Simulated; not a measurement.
zinc blende HgTe, (001) cell, strained to InSb -1.0% (held in plane at the lattice of InSb strained by -1 %): strain -1.14 and -1.14 % in plane, +1.46 % along the normal after relaxing.

```xyz
4
Lattice="4.6495 0.0000 0.0000 0.0000 4.6495 0.0000 0.0000 0.0000 6.7485" Properties=species:S:1:pos:R:3 pbc="T T T"
Hg     0.0000     0.0000     0.0000
Te     2.3248     0.0000     1.6871
Hg     2.3248     2.3248     3.3742
Te     0.0000     2.3248     5.0614
```

Levels used, each named beside its values: PBE (plane waves to 420 eV, PAW); r2SCAN (plane waves to 500 eV, PAW); PBE with spin-orbit coupling (plane waves to 420 eV, PAW); HSE06 (plane waves to 420 eV, PAW); HSE06 with spin-orbit coupling (plane waves to 420 eV, PAW). Geometries and values that name no level are of the first. Values not marked SOC have no spin–orbit coupling. Its k-point mesh 7×7×5, Fermi–Dirac width 0.01 eV. HSE06 ran on meshes of its own (4×4×3); its edges and gaps are taken over the mesh and over extra points off it, mostly where PBE has its edges.

All levels ran on one geometry.

| level | mesh | gap (eV) | valence edge over the mean potential (eV) | conduction edge (eV) |
|---|---|---|---|---|
| PBE | 7×7×5 | under 0.05 | – | – |
| r2SCAN | 7×7×5 | under 0.05 | – | – |
| HSE06 | 4×4×3 | under 0.05 | – | – |
| PBE+SOC | 7×7×5 | under 0.05 | – | – |
| HSE06+SOC | 4×4×3 | under 0.05 | – | – |
